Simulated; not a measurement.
Substrate model: C(111) 1x1 surface, 12 top atoms, 3 bilayers, bottom bilayer H-capped and fixed, every top atom capped by H; cell 7.5 x 8.7 Å; about 5 Å thick over the host's atoms, 36 atoms held. These are PBE-D3(BJ) (plane waves to 420 eV, PAW) values and carry that method's errors. Sampling: 2x1x1 k points. The slab states were run without spin polarisation. Results hold for this slab, coverage and mesh. Each barrier is the saddle point's height over the relaxed start (climbing-image NEB, finished by a saddle search where needed); no vibrational corrections are included. The saddle order is not shown. The ends were relaxed from one prepared geometry each.

Consider this step: the surface fragment of SiH4 exchanges a second ligand with a neighbouring C-H group, starting from the surface left by an earlier step (SiH4 exchanges a ligand with a surface C-H group and H2 forms), after H2 has left.

Start:

```
atom     x (Å)   y (Å)  z (Å)
------  ------  ------  -----
C(0)    -0.001  -0.004  6.706
C(1)     1.251   2.168  6.707
C(2)     1.256   0.721  6.216
C(3)    -0.002   2.901  6.216
C(4)     1.257   0.723  4.671
C(5)     0.000   2.902  4.672
H(14)    0.001  -0.005  7.814
H(15)    1.231   2.146  7.812
C(16)   -0.008   4.352  6.706
H(30)   -0.039   4.347  7.811
C(32)    2.515  -0.002  6.705
C(33)    3.779   2.168  6.707
C(35)    2.515   2.900  6.242
C(37)    2.515   2.906  4.683
H(47)    3.799   2.146  7.812
C(48)    2.515   4.353  6.776
C(65)   -1.258   2.174  6.706
H(79)   -1.258   2.176  7.814
Si(a0)   2.514   4.353  8.737
H(a1)    2.510   2.979  9.323
H(a2)    3.706   5.035  9.324
H(a4)    1.327   5.043  9.324
```

End:

| atom | x (Å) | y (Å) | z (Å) |
|---|---|---|---|
| C(0) | 0.000 | -0.001 | 6.731 |
| C(1) | 1.284 | 2.221 | 6.753 |
| C(2) | 1.263 | 0.743 | 6.281 |
| C(3) | 0.004 | 2.913 | 6.224 |
| C(4) | 1.259 | 0.735 | 4.695 |
| C(5) | 0.004 | 2.902 | 4.673 |
| H(14) | -0.027 | -0.016 | 7.837 |
| H(15) | 0.795 | 0.608 | 9.986 |
| C(16) | -0.031 | 4.370 | 6.682 |
| H(30) | -0.086 | 4.401 | 7.781 |
| C(32) | 2.523 | -0.001 | 6.726 |
| C(33) | 3.792 | 2.165 | 6.661 |
| C(35) | 2.532 | 2.893 | 6.153 |
| C(37) | 2.521 | 2.899 | 4.643 |
| H(47) | 3.817 | 2.153 | 7.759 |
| C(48) | 2.486 | 4.309 | 6.750 |
| C(65) | -1.251 | 2.177 | 6.708 |
| H(79) | -1.262 | 2.183 | 7.816 |
| Si(a0) | 1.871 | 3.278 | 8.340 |
| H(a1) | 1.179 | 0.355 | 10.581 |
| H(a2) | 2.885 | 2.701 | 9.273 |
| H(a4) | 0.889 | 3.841 | 9.328 |

**Question.** Give the geometry at the top of the path.

**Answer.** 
| atom | x (Å) | y (Å) | z (Å) |
|---|---|---|---|
| C(0) | 0.00 | 0.00 | 6.72 |
| C(1) | 1.28 | 2.21 | 6.72 |
| C(2) | 1.26 | 0.74 | 6.27 |
| C(3) | 0.01 | 2.91 | 6.22 |
| C(4) | 1.26 | 0.73 | 4.69 |
| C(5) | 0.00 | 2.90 | 4.67 |
| H(14) | -0.02 | -0.01 | 7.83 |
| H(15) | 0.95 | 2.36 | 8.43 |
| C(16) | -0.02 | 4.36 | 6.69 |
| H(30) | -0.07 | 4.37 | 7.80 |
| C(32) | 2.52 | 0.00 | 6.72 |
| C(33) | 3.78 | 2.17 | 6.68 |
| C(35) | 2.52 | 2.89 | 6.19 |
| C(37) | 2.52 | 2.90 | 4.66 |
| H(47) | 3.80 | 2.15 | 7.78 |
| C(48) | 2.50 | 4.32 | 6.74 |
| C(65) | -1.25 | 2.17 | 6.71 |
| H(79) | -1.27 | 2.17 | 7.82 |
| Si(a0) | 1.98 | 3.67 | 8.51 |
| H(a1) | 0.77 | 2.62 | 9.40 |
| H(a2) | 3.02 | 3.02 | 9.35 |
| H(a4) | 1.35 | 4.75 | 9.34 |
It lies 3.50 eV over the start.
